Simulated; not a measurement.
System: AlO3 (C2, No. 5, 8 atoms in the cell; start mp-2646975). Method: PBEsol (PAW).

Numerical settings: plane-wave cutoff 520 eV, 10×10×12 k mesh (along the axes of the cell as run), Fermi–Dirac smearing 0.01 eV, scalar-relativistic PAW data made under PBE.

Cell (relaxed with PBEsol):

```
CELL_PARAMETERS angstrom
      7.44104    -1.84751     0.00650
      7.44104     1.84751     0.00650
     -0.56284     0.00000     2.88174
ATOMIC_POSITIONS crystal
  Al 0.84162 0.54422 0.69610
  Al 0.45578 0.15838 0.30390
  O  0.73952 0.48095 0.11184
  O  0.51905 0.26048 0.88816
  O  0.89603 0.03544 0.08857
  O  0.96456 0.10397 0.91143
  O  0.92993 0.63540 0.28341
  O  0.36460 0.07007 0.71659
```

Question: Give the computed band gap and smallest direct gap on the k points sampled.

Answer: 
- band gap: 2.46 eV (indirect)
- smallest direct gap on the k points sampled: 2.67 eV

Computed values are for the static lattice.

A start named mp-… is a Materials Project structure, which need not be a measured phase.

The program is an electronic-structure code.
